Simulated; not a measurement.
Start from BN (space group P6_3/mmc, No. 194; layered, stacked along the Cartesian z axis).

```
CELL_PARAMETERS angstrom
      2.50046     0.00000     0.00000
     -1.25023     2.16546     0.00000
      0.00000     0.00000     6.41169
ATOMIC_POSITIONS crystal
  B  0.66667 0.33333 0.25000
  B  0.33333 0.66667 0.75000
  N  0.33333 0.66667 0.25000
  N  0.66667 0.33333 0.75000
```

Cartesian axes are those of the cell as printed.

Method: PBEsol-D3(BJ)/PAW, no SOC.

For the base:

| Quantity | Value |
|---|---|
| Band gap | 4.08 eV |
| Smallest direct gap | 4.49 eV |

Perturbation: a pure shear with ε_xz = ε_zx = 0.0067, atoms relaxed at fixed cell.

Q: Estimate the effect on the band gap.

A: The band gap is still 4.08 eV.

Q: Predict the new energy relative to the base.

A: The energy hardly moves.

Q: Predict the new smallest direct gap.

A: The smallest direct gap stays 4.49 eV.

The cells carry an imposed strain or load. No phonon test of stability was made.
